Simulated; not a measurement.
Start of a relaxation of (PbS)14/(PbSe)6 rock salt (001) superlattice on PbSe:

```
CELL_PARAMETERS angstrom
      4.39734     0.00000     0.00000
      0.00000     4.39734     0.00000
      0.00000     0.00000    59.64487
ATOMIC_POSITIONS crystal
  Pb 0.00000 0.00000 0.00000
  S  0.50000 0.50000 0.00000
  Pb 0.50000 0.50000 0.04910
  S  0.00000 0.00000 0.04910
  Pb 0.00000 0.00000 0.09820
  S  0.50000 0.50000 0.09820
  Pb 0.50000 0.50000 0.14730
  S  0.00000 0.00000 0.14730
  Pb 0.00000 0.00000 0.19641
  S  0.50000 0.50000 0.19641
  Pb 0.50000 0.50000 0.24551
  S  0.00000 0.00000 0.24551
  Pb 0.00000 0.00000 0.29461
  S  0.50000 0.50000 0.29461
  Pb 0.50000 0.50000 0.34371
  S  0.00000 0.00000 0.34371
  Pb 0.00000 0.00000 0.39281
  S  0.50000 0.50000 0.39281
  Pb 0.50000 0.50000 0.44191
  S  0.00000 0.00000 0.44191
  Pb 0.00000 0.00000 0.49102
  S  0.50000 0.50000 0.49102
  Pb 0.50000 0.50000 0.54012
  S  0.00000 0.00000 0.54012
  Pb 0.00000 0.00000 0.58922
  S  0.50000 0.50000 0.58922
  Pb 0.50000 0.50000 0.63832
  S  0.00000 0.00000 0.63832
  Pb 0.00000 0.00000 0.68892
  Se 0.50000 0.50000 0.68892
  Pb 0.50000 0.50000 0.74102
  Se 0.00000 0.00000 0.74102
  Pb 0.00000 0.00000 0.79311
  Se 0.50000 0.50000 0.79311
  Pb 0.50000 0.50000 0.84521
  Se 0.00000 0.00000 0.84521
  Pb 0.00000 0.00000 0.89730
  Se 0.50000 0.50000 0.89730
  Pb 0.50000 0.50000 0.94940
  Se 0.00000 0.00000 0.94940
```

Computed with PBE (plane waves to 420 eV, PAW). No spin–orbit coupling. Its k-point mesh 7×7×1, Fermi–Dirac width 0.01 eV.

Held fixed: cell quantities a, b, angles; free forces relaxed under 0.02 eV/Å.

**Question.** What does it relax into, and how much energy is released?

**Answer.** The energy falls by 0.094 eV, and the end has space group P4/nmm, which the start had and the run cannot lower.

```
CELL_PARAMETERS angstrom
      4.39734     0.00000     0.00000
      0.00000     4.39734     0.00000
      0.00000     0.00000    60.33251
ATOMIC_POSITIONS crystal
  Pb 0.00000 0.00000 0.99881
  S  0.50000 0.50000 0.99832
  Pb 0.50000 0.50000 0.04767
  S  0.00000 0.00000 0.04787
  Pb 0.00000 0.00000 0.09720
  S  0.50000 0.50000 0.09714
  Pb 0.50000 0.50000 0.14646
  S  0.00000 0.00000 0.14647
  Pb 0.00000 0.00000 0.19583
  S  0.50000 0.50000 0.19583
  Pb 0.50000 0.50000 0.24515
  S  0.00000 0.00000 0.24515
  Pb 0.00000 0.00000 0.29449
  S  0.50000 0.50000 0.29450
  Pb 0.50000 0.50000 0.34383
  S  0.00000 0.00000 0.34382
  Pb 0.00000 0.00000 0.39317
  S  0.50000 0.50000 0.39317
  Pb 0.50000 0.50000 0.44249
  S  0.00000 0.00000 0.44249
  Pb 0.00000 0.00000 0.49186
  S  0.50000 0.50000 0.49185
  Pb 0.50000 0.50000 0.54112
  S  0.00000 0.00000 0.54118
  Pb 0.00000 0.00000 0.59065
  S  0.50000 0.50000 0.59045
  Pb 0.50000 0.50000 0.63951
  S  0.00000 0.00000 0.64000
  Pb 0.00000 0.00000 0.68980
  Se 0.50000 0.50000 0.69052
  Pb 0.50000 0.50000 0.74206
  Se 0.00000 0.00000 0.74174
  Pb 0.00000 0.00000 0.79326
  Se 0.50000 0.50000 0.79344
  Pb 0.50000 0.50000 0.84506
  Se 0.00000 0.00000 0.84488
  Pb 0.00000 0.00000 0.89626
  Se 0.50000 0.50000 0.89658
  Pb 0.50000 0.50000 0.94852
  Se 0.00000 0.00000 0.94780
```
